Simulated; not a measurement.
Base system: SiSe₂ (space group Ibam, No. 72; made of chains).

```xyz
6
Lattice="-3.1204 4.9993 2.9389 3.1204 -4.9993 2.9389 3.1204 4.9993 -2.9389" Properties=species:S:1:pos:R:3 pbc="T T T"
Se     1.8540     3.7934     2.9389
Se     1.2664    -1.2058     2.9389
Se     1.8540     6.2051     0.0000
Se     1.2664     1.2058     0.0000
Si     0.0000     0.0000     4.4083
Si     0.0000     0.0000     1.4694
```

Cartesian axes are those of the cell as printed.

The values are results of r2SCAN, no SOC, not measurements.

Strains are applied to the cell and any free atomic positions relax; under biaxial strain the out-of-plane vector relaxes too; under stress the whole cell relaxes.

One change was made to it. Results:

```csv
quantity,base,after
energy relative to the base (free energy F),0 meV/atom,+3.7 meV/atom
band gap,2.31 eV,2.28 eV
```

**Question.** Which of these changes matches the shifts?
A) biaxial strain −0.68 %, plane normal [001], relaxed out of plane
B) uniaxial strain ε_zz = −2.04 %
C) uniaxial strain ε_xx = +4.20 %
D) uniaxial stress, 1 GPa tension along z

**Answer.** B, uniaxial strain ε_zz = −2.04 %. For comparison, the energy relative to the base in the other runs: uniaxial strain ε_xx = +4.20 % gives +0.9 meV/atom; uniaxial stress, 1 GPa tension along z gives +1.1 meV/atom; biaxial strain −0.68 %, plane normal [001], relaxed out of plane gives +0.1 meV/atom.

A biaxial case was relaxed in a doubled cell and then solved in the primitive one. Stability under load was not tested beyond the relaxation. No dispersion term is included, though the crystal is made of layers, chains or molecules, so its spacings can come out too wide.
